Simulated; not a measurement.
System: zinc-blende ZnO (metastable phase). Method: PBE-D4 (plane waves, PAW).

Run with plane-wave cutoff 520 eV, 12×12×12 k mesh, Fermi–Dirac smearing 0.01 eV, scalar-relativistic PAW data made under PBE.

Energies at three volumes about the minimum:

| V (Å³/atom) | E − E_lowest (meV/atom) |
|---|---|
| 11.766 | 2.13 |
| 12.007 | 0.00 |
| 12.247 | 1.97 |

Question: Fit a parabola by hand: where is the minimum, what lattice constant follows, and what is the bulk modulus?

Answer: Slopes: (0.00 − 2.13)/(12.007 − 11.766) = -8.838 and (1.97 − 0.00)/(12.247 − 12.007) = 8.208 meV/Å³. Curvature E″ = 2 × (8.208 − (-8.838))/(12.247 − 11.766) = 70.877 meV/Å⁶. From the middle of the first interval, the slope vanishes at V0 = 11.8865 − (-8.838)/70.877 = 12.011 Å³/atom. B = V0 E″ = 12.011 × 70.877 meV/Å³ × 0.1602 GPa per meV/Å³ = 136 GPa. With 8 atoms in the cube, a = (8 × 12.011)^(1/3) = 4.580 Å. The full Birch–Murnaghan fit to all volumes gives V0 = 12.007 Å³/atom and B0 = 137 GPa.

Note: the relaxation could not lower the start's symmetry, so the cell can be a saddle point above a distorted one.

The program is a code for electronic structure.
